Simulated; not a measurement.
**Worked sum: energy of one form of LiF over another**

Subject: the energy of one form of LiF over another. The value is E(A) − E(B), in meV per atom.

A: LiF (P6₃/mmc), 4 atoms in the cell; this is a structure built by hand that this text hasn't matched to a measured one.
```
CELL_PARAMETERS angstrom
      3.32832     0.00000     0.00000
     -1.66416     2.88241     0.00000
      0.00000     0.00000     4.09793
ATOMIC_POSITIONS crystal
  Li 0.33333 0.66667 0.75000
  F  0.66667 0.33333 0.75000
  F  0.33333 0.66667 0.25000
  Li 0.66667 0.33333 0.25000
```

B: LiF (rock salt, Fm-3m), 2 atoms in the cell. Conventional cell: a = b = c = 4.0672 Å, α = β = γ = 90.00°.

Method: PAW, neutral cells at 0 K with nuclei at rest, on structures from PBE. The program runs with its default PAW set. Other levels take these structures. The lattices are those relaxed with PBE, so at other levels the solids can be strained, which adds to the spread. A dispersion term (D3(BJ), or D4 for r2SCAN) was computed beside these levels and is taken off wherever the name lacks it.

Total energies of the cells in eV, at zero smearing width. They compare only within one column; the weights balance every element.

```csv
cell,atoms,weight,r2SCAN,RPBE
A: LiF (P6₃/mmc),4,+1,-2036.54349,-2037.87655
B: LiF (rock salt),2,−2,-1018.31980,-1018.89684
```

r2SCAN: (-2036.54349) − 2 × (-1018.31980) = 0.096 eV; dividing by 4 atoms gives 24 meV/atom.

RPBE: (-2037.87655) − 2 × (-1018.89684) = -0.083 eV; dividing by 4 atoms gives -21 meV/atom.

What follows from the r2SCAN value: Against the thermal energy at 300 K, k_BT = 25.9 meV, the difference of 24.0 meV per atom is 0.93 k_BT. To turn the order at 1000 K, where k_BT = 86.2 meV, the higher one would need 0.28 k_B per atom more entropy.
